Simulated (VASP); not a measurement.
AlN: energy against strain

AlN (zinc blende, F-43m, 10.266 Å³/atom and stress up to 0.11 GPa in the relaxed cell, cube axes along x, y and z) under a strain ε along a cube axis (axis z), the other axes held. LDA in VASP (plane waves, PAW), 600 eV, 12×12×12 Γ-centred mesh, Gaussian smearing 0.05 eV; ions are relaxed, or left where forces stay under 0.02 eV/Å, within the symmetry of each cell.

Here s stands for strain and y for E less E0.

```
strain (%)  E less E0 (meV/atom)
----------  --------------------
-3.00                          ?
-1.50                       2.23
-1.00                       1.00
-0.50                       0.26
0.00                        0.00
0.50                        0.22
1.00                        0.92
1.50                        2.10
```

Fit y of the 7 rows that show it with a parabola. Least squares gives y = -0.001 - 0.0421·s + 0.9624·s². Residuals (row less fit): 0.002, -0.004, -0.001, 0.001, 0.001, 0.001, -0.001; standard error 0.002 (degrees of freedom: 4). Twice the quadratic coefficient over the volume, 2 × 0.9624 meV × 10⁴ × 0.1602 / 10.266 Å³, is the elastic constant C11 = 300.4 ± 0.3 GPa (± standard error of the fit, which holds the terms cut off).

Q: What does the fit predict for y at s = -3.00, and how far is the calculated value from it?

A: y = -0.001 - 0.0421 × (-3.0) + 0.9624 × (-3.0)² = 8.787 meV/atom. The calculation gives 8.85 meV/atom, 0.063 meV/atom above the prediction (0.7 % of the range of y in the table). The row lies outside the fitted rows, so this is an extrapolation. The scatter of the fitted rows lies at the last printed digit.

A polynomial of degree 3 through the 12 other runs of the series gives 8.85 there, so most of the miss is curvature that the fit leaves out. AlN is here a metastable form; wurtzite is the usual one. Rows are the converged runs of the series near zero and its far end; series whose fitted rows scatter by over a few per cent of the range, as at a crossing or softening among them, aren't shown in this form, nor equations of state whose B0' disagrees with the runs' pressures. Most that stay on the fit to the last digits aren't either.
